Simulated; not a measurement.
**Surface energy of the Tl(0001) slab, the mean of its two faces: levels of theory**

This concerns the surface energy of the Tl(0001) slab, the mean of its two faces. Reaction: 16 Tl (hcp) → cell A.

A: a slab of Tl (hcp, P6₃/mmc) cut along (0001), 16 atoms, hexagonal cell of 3.59 Å (11.2 Å²), symmetry P-3m1, 42.1 Å thick under 16 Å of vacuum, in-plane vectors held at the crystal's; planes from bottom to top: Tl × 16; all atoms within 0.5 Å of the crystal's sites, so no reconstruction; spin state with PBE: run without spin.

Setting: static, neutral cells (PAW) whose structures rest at the PBE level. The program runs with its default PAW set. Other levels take these structures. The lattices are those relaxed with PBE, so at other levels the solids can be strained, which adds to the spread. A dispersion term (D3(BJ), or D4 for r2SCAN) was computed beside these levels and is taken off wherever the name lacks it. The runs are scalar-relativistic, without spin-orbit coupling.

| Functional | value (J/m²) |
|---|---|
| PBE | 0.25 |
| PBE+D3(BJ) | 0.45 |
| LDA | 0.41 |
| PBEsol | ___ |
| RPBE | ___ |
| r2SCAN+D4 | 0.41 |

**Question.** What belongs in the gaps?

**Answer.** 
- PBEsol, value (J/m²): 0.35
- RPBE, value (J/m²): 0.16

The levels span 0.29 J/m², from RPBE (0.16) to PBE+D3(BJ) (0.45).

Rough cost of one single point on cell A, against PBEsol's on the same shared machine and with each level's own mesh and cutoff: r2SCAN about 2 times.
